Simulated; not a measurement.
# F on the 1x1 (100) surface of rock-salt MgO (cut with top plane Mg + O), one in a 2x2 cell, started at the site 'bridge Mg-O (span 2.1 Å)'

All values below come from r2SCAN, at the PBE geometry and the start's symmetry (plane waves to 500 eV, PAW).

Model: 33-atom slab, 6.4 Å thick at the start under the adsorbate (thin: gaps and levels are the slab's own), 3x3x1 mesh, Fermi-Dirac 0.01 eV, dipole correction, single point; on the structure that PBE left under its start's symmetry; spin-polarised, ending with about 1.0 μB a cell; orders that need a larger cell were not tried, no spin-orbit, no U, no dispersion correction. The program's check for a lower electronic state was not made. At the end it is bonded to Mg. In PBE it is, or lies within 0.03 eV of, the lowest of the starts that converged; the order may differ at this level.

- adsorption energy against ½ F2(g) at the same level = -1.16 eV
- change of the step from the bottom to the top vacuum level, against the clean slab = 1.55 eV
- height of the binding atom over the mean of the host atoms within 0.3 Å of the top one = 1.754 Å
- magnetic moment of the cell = 1.00 μB
- nearest host atoms of the binding atom = Mg at 1.95 Å, O at 2.18 Å, Mg at 2.97 Å
- cost = roughly 6 core-minutes

A negative adsorption energy means that the adsorbate is more stable on the surface than in its reference.
